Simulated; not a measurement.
**A computed series for TiSe2: element substitutions**

The parent structure is TiSe₂ in the CdI2 type structure (space group P-3m1, No. 164; a = 3.481 Å, c = 5.872 Å; layered, stacked along the Cartesian z axis).

Each row replaces one element on all its sites; cell and atoms are relaxed.

Method: PBE-D3(BJ) (plane waves to 420 eV, PAW, no spin-orbit coupling).

**Question.** Only one of these has a band gap. Which?
A. Se → O
B. Se → As
C. Se → S

**Answer.** A, Se → O. Computed: Se → O: 2.51 eV; Se → S: zero; Se → As: zero

No phonon test of stability was made. As relaxed here, TiO2 and TiAs2 are hypothetical phases, not in the database extracts checked. The final runs are not spin-polarised. TiAs2 has a high density of states at the Fermi level and may be magnetic at this level. A zero or small gap of TiS2 can be the functional's error rather than a property of the material.

The program is a code for electronic structure.
